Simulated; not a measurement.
We consider zinc-blende ZnO (metastable phase), described by Hartree–Fock (PAW).

Run with plane-wave cutoff 460 eV, 8×8×8 k mesh, Fermi–Dirac smearing 0.01 eV, scalar-relativistic PAW data made under PBE.

Response to compression and expansion:

```
V (Å³/atom)  P (GPa)  direct gap at Γ (eV)
-----------  -------  --------------------
11.566          8.43                11.281
11.821          4.59                11.177
12.175         -0.10                11.035
12.479         -3.60                10.915
12.784         -6.67                10.797
```

A straight line through the gaps at Γ against ln V gives a volume deformation potential dE_g(Γ)/d ln V of -4.8 eV: the gap at Γ widens under compression.

Measured, for comparison: band gap 3.27 eV (temperature not stated, not corrected to a static lattice, thin film (phase not grown in bulk); the source names no primary; as tabulated in Aras and Kılıç (2014), arXiv:1312.4272).

Note: the relaxation could not lower the start's symmetry, so the cell can be a saddle point above a distorted one.
